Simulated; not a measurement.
What biaxial strain +1.00 %, plane normal [111], relaxed out of plane does to SrTiO3

Take SrTiO₃ in the cubic perovskite structure (space group Pm-3m, No. 221; a = 3.936 Å) as the base. Axes: x, y, z lie along the cube axes.

One thing is altered: biaxial strain +1.00 %, plane normal [111], relaxed out of plane (Cartesian); in-plane vectors clamped, the third vector and the atoms free.

All numbers come from an electronic-structure code, PBE, PAW, cutoff 420 eV, no spin-orbit coupling. Settings: 8×8×8 k-points, 0.05 eV Fermi–Dirac smearing.

The volume per atom grows by 0.17 Å³ to 12.37 Å³ and the space group goes from Pm-3m (No. 221) to R-3m (No. 166). The shortest interatomic distance grows by 0.009 Å (1.968 Å → 1.977 Å) and the energy rises by 2.6 meV/atom. The band gap falls by 0.08 eV (1.84 eV → 1.76 eV) and the gap character comes out as indirect, T → Γ. The smallest direct gap shrinks by 0.11 eV (2.20 eV → 2.09 eV) and the electron mass amounts to 0.70 mₑ along k, 0.54 mₑ across (at Γ). The out-of-plane strain comes out as -0.59 % and the ratio −ε⊥/ε∥ amounts to 0.59. The mean in-plane stress (compression positive) amounts to -3.4 GPa.

Final structure (turned so that z lies along the plane normal):

```
SrTiO3
1.0
    5.62260     0.00000     0.00000
    2.81130     4.86932     0.00000
    2.81130    -1.62311     2.25919
Sr Ti O
1 1 3
Cartesian
  0.00000   0.00000   0.00000
  2.81130   1.62311   1.12960
  2.81130   0.00000   0.00000
  1.40565   2.43466   0.00000
  4.21695   2.43466   0.00000
```

Effective masses come from finite differences of ±0.01 Å⁻¹. Along k means along the line from Γ to the band edge. No phonon test of stability was made. All final runs are without spin polarisation. Many cubic perovskites are stable only at high temperature; tilts and polar distortions were not tested. k-point labels follow each cell's own Brillouin zone.
